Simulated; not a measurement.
A structure of LaScO3 strained to germanium (strained as in a stack) off equilibrium:

```
CELL_PARAMETERS angstrom
      8.14587     0.00000     0.00000
      0.00000     5.76000     0.00000
      0.00000     0.00000     5.81871
ATOMIC_POSITIONS crystal
  La 0.25000 0.01184 0.95429
  La 0.75000 0.98816 0.04571
  La 0.75000 0.51184 0.54571
  La 0.25000 0.48816 0.45430
  Sc 0.00000 0.00000 0.50000
  Sc 0.00000 0.50000 0.00000
  Sc 0.50000 0.50000 0.00000
  Sc 0.50000 0.00000 0.50000
  O  0.25000 0.89888 0.53502
  O  0.75000 0.10112 0.46498
  O  0.75000 0.39888 0.96498
  O  0.25000 0.60112 0.03501
  O  0.94616 0.70353 0.29667
  O  0.05384 0.29647 0.70333
  O  0.05384 0.20353 0.20333
  O  0.94616 0.79647 0.79667
  O  0.55384 0.79647 0.79667
  O  0.44616 0.20353 0.20333
  O  0.44616 0.29647 0.70333
  O  0.55384 0.70353 0.29667
```

Calculation: PBE (plane waves to 420 eV, PAW). No spin–orbit coupling. Its k-point mesh 4×5×5, Fermi–Dirac width 0.01 eV.

Problem. What forces act on the atoms (eV/Å, in the order given), and what is the pressure?

Solution. 
```
atom      Fx      Fy      Fz
----  ------  ------  ------
La1    0.000  -0.058   0.063
La2    0.000   0.058  -0.063
La3    0.000  -0.058  -0.063
La4    0.000   0.058   0.063
Sc5    0.000   0.000   0.000
Sc6    0.000   0.000   0.000
Sc7    0.000   0.000   0.000
Sc8    0.000   0.000   0.000
O9     0.000  -0.024   0.003
O10    0.000   0.024  -0.003
O11    0.000  -0.024  -0.003
O12    0.000   0.024   0.003
O13   -0.008   0.035   0.027
O14    0.008  -0.035  -0.027
O15    0.008   0.035  -0.027
O16   -0.008  -0.035   0.027
O17    0.008  -0.035   0.027
O18   -0.008   0.035  -0.027
O19   -0.008  -0.035  -0.027
O20    0.008   0.035   0.027
```

Pressure: -1.37 GPa.
